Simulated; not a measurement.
Structures of equal composition on the (0001) surface of 4H silicon carbide (Si plane on top): (√3x√3)R30° Au adatom at H3; (√3x√3)R30° Au adatom at T4. The slabs share one bottom face, and each structure is named by its start. These are constructed structures in small cells; real faces may alloy, dewet or reconstruct in larger ones, and not all known structures of the face are among them. Slabs of about 10 Å, Fermi-Dirac smearing of 0.025 eV. Bottom of the slabs: H caps. Relaxed from the named starts with such symmetry as they have, on meshes of like density; energies extrapolated to zero smearing; spin only where a row says so; no spin-orbit coupling, no U. Brackets mark spin-polarised runs, whose order is one that fits the cell. Where a second, spin-polarised start was run, the lower counts.

Level of theory: PBE (plane waves to 420 eV, PAW).

### Question
Rank these by energy per 1x1 cell (lowest first), as PBE gives it.

### Answer
(√3x√3)R30° Au adatom at H3 (0.000 eV, no gap on the mesh), (√3x√3)R30° Au adatom at T4 (0.039 eV, no gap on the mesh)
